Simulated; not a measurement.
## One structure in several materials: (111) film, 4 layers, bare

The numbers are results of PBE (plane waves to 420 eV, PAW), not measurements.

Model cells with vacuum, each cut from its own PBE crystal and relaxed in the symmetry of the start; in-plane lattice held, smallest surface cell. Spin was allowed only where a name says so.

No spin-orbit coupling.

| material | work function (eV) |
|---|---|
| Cu (fcc) | 4.80 |
| Ag (fcc) | (withheld) |
| Ca (fcc) | (withheld) |
| Pb (fcc) | 3.83 |
| Al (fcc) | 4.03 |
| Au (fcc) | 5.26 |

Complete the blanks.


- Ag (fcc), work function (eV): 4.49
- Ca (fcc), work function (eV): 2.95
